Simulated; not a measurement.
InSb: response to strain

The reference is InSb in the zinc blende structure (space group F-43m, No. 216; a = 6.4497 Å).

Strains are applied to the cell and any free atomic positions relax.

Level of theory: LDA, without spin-orbit coupling.

Notes on the quantities. energy relative to the base: free energy F.

```
change                    energy relative to the base  band gap  shortest interatomic distance
------------------------  ---------------------------  --------  -----------------------------
base                                       0 meV/atom      zero                        2.793 Å
isotropic strain −3.00 %                 +44 meV/atom   0.19 eV                        2.709 Å
isotropic strain −2.00 %                 +19 meV/atom      zero                        2.737 Å
isotropic strain −1.50 %                 +10 meV/atom      zero                        2.751 Å
isotropic strain −1.00 %                +4.6 meV/atom      zero                        2.765 Å
isotropic strain −0.50 %                +1.1 meV/atom      zero                        2.779 Å
isotropic strain +1.00 %                            ?      zero                        2.821 Å
isotropic strain +1.50 %                +9.3 meV/atom      zero                        2.835 Å
isotropic strain +2.00 %                 +16 meV/atom      zero                        2.849 Å
isotropic strain +3.00 %                 +35 meV/atom      zero                        2.877 Å
```

Q: Fill in the withheld entries from the trend.

A: 
- isotropic strain +1.00 %, energy relative to the base: +4.2 meV/atom

With Sb present, leaving out spin-orbit coupling can change the band edges. Stability against distortions was not tested. All final runs are without spin polarisation. The zero or small gap of InSb can change with the level of theory.
